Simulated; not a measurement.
This input is the reference run, BAs in the zinc blende structure (space group F-43m, No. 216), at PBE, without spin-orbit coupling:

Input:
```yaml
crystal:
  lattice:
    - [0, 2.4046710242, 2.4046710242]
    - [2.4046710242, 0, 2.4046710242]
    - [2.4046710242, 2.4046710242, 0]
  atoms:
    - { symbol: As, position: [0.75, 0.75, 0.75] }
    - { symbol: B, position: [0, 0, 0] }
basis: { ecutwfc: 420, ecutrho_ratio: 4, xc_grid: 2, fft_grid_basis: typed }
kpoints: { mp_grid: { grid: [27, 27, 27] } }
hamiltonian:
  xc: pbe
  dispersion: none
  pseudopotentials: { kind: paw }
scf: { occupations: { method: fermi_dirac, width: 0.0259 }, convergence: { dr2_threshold: 0.0000000002 } }
output: { forces: true, stress: true }
checkpoint: { write: state.ck, write_every: 1000 }
```

Problem. Write the input for this change: 0.0834 holes added to each cell, a density of 3.0×10^21 cm⁻³, with a uniform compensating background. Relax the atoms at fixed cell and keep the 300 K Fermi–Dirac width.

Solution. 
Input:
```yaml
crystal:
  lattice:
    - [0, 2.4046710242, 2.4046710242]
    - [2.4046710242, 0, 2.4046710242]
    - [2.4046710242, 2.4046710242, 0]
  atoms:
    - { symbol: As, position: [0.75, 0.75, 0.75] }
    - { symbol: B, position: [0, 0, 0] }
basis: { ecutwfc: 420, ecutrho_ratio: 4, xc_grid: 2, fft_grid_basis: typed }
kpoints: { mp_grid: { grid: [27, 27, 27] } }
hamiltonian:
  xc: pbe
  dispersion: none
  pseudopotentials: { kind: paw }
total_charge: 0.083429
scf: { occupations: { method: fermi_dirac, width: 0.0259 }, convergence: { dr2_threshold: 0.0000000002 } }
relax: { f_tol: 0.005, max_steps: 30 }
output: { forces: true, stress: true }
checkpoint: { write: state.ck, write_every: 1000 }
```
This is the input that was run; other force tolerances and step limits for the relaxation are equally valid.

Charged cell with a jellium background: band edges are those of the host's band count, and energies are not comparable with the neutral cell. Each relaxation kept the symmetry of its starting cell; stability was not tested.
